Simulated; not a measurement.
Take ZnGeP$_{2}$ in the chalcopyrite structure (space group I-42d, No. 122; a = 5.500 Å, c = 10.845 Å) as the base. Axes: x, y, z lie along a, b, c of the conventional cell.

Structures relaxed with PBE (plane waves to 420 eV, PAW, no spin-orbit coupling).

Base:

Simulated powder pattern, Cu Kα, λ = 1.54184 Å (kinematic, ideal powder, no thermal factors, no anomalous dispersion; the 8 strongest lines at most, above 2 %, up to 2θ = 90°):

```tsv
2θ (°)	I/Imax (%)	hkl
28.24	100	(112)
32.56	9.7	(200)
46.71	21	(220)
47.07	40	(204)
55.49	29	(312)
56.11	14	(116)
75.92	11	(316)
87.00	13	(424)
```

Now apply this change: the cell is stretched by 2.25 % along z with no lateral relaxation, atoms relaxed at fixed cell.

Question: Predict the new powder pattern.

Answer: 
Simulated powder pattern, Cu Kα, λ = 1.54184 Å (kinematic, ideal powder, no thermal factors, no anomalous dispersion; the 8 strongest lines at most, above 2 %, up to 2θ = 90°):

| 2θ (°) | I/Imax (%) | hkl |
|---|---|---|
| 28.03 | 100 | (112) |
| 32.56 | 9.5 | (200) |
| 46.52 | 41 | (204) |
| 46.71 | 20 | (220) |
| 55.01 | 14 | (116) |
| 55.36 | 28 | (312) |
| 74.99 | 11 | (316) |
| 86.59 | 13 | (424) |

The indices refer to the base's conventional cell; one index is shown for lines that coincide.

The cells carry an imposed strain or load. No phonon test of stability was made.

The program is a code for electronic structure.
